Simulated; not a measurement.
Start from Y in the hcp (Mg type) structure (space group P6_3/mmc, No. 194; a = 3.6556 Å, c = 5.6787 Å).

Method: Kohn–Sham DFT with the PBE functional, run with PAW and 420 eV plane waves, no spin-orbit coupling.

For the base:

The c/a ratio is 1.553. The lattice parameter a comes out as 3.656 Å and the band gap is zero.

Perturbation: cell and atoms relaxed at a pressure of 7 GPa.

**Question.** Estimate the effect on the c/a ratio.

**Answer.** The c/a ratio goes up by 0.007 (1.553 → 1.560).

**Question.** How does this affect the lattice parameter a?

**Answer.** The lattice parameter a shrinks by 0.173 Å, from 3.656 Å to 3.483 Å.

**Question.** What does the calculation give for the band gap after the change?

**Answer.** The band gap stays zero.

Load acts through the strain it causes; cell and atoms are relaxed under it. No phonon test of stability was made. Competing high-pressure phases were not computed. The final runs are not spin-polarised.
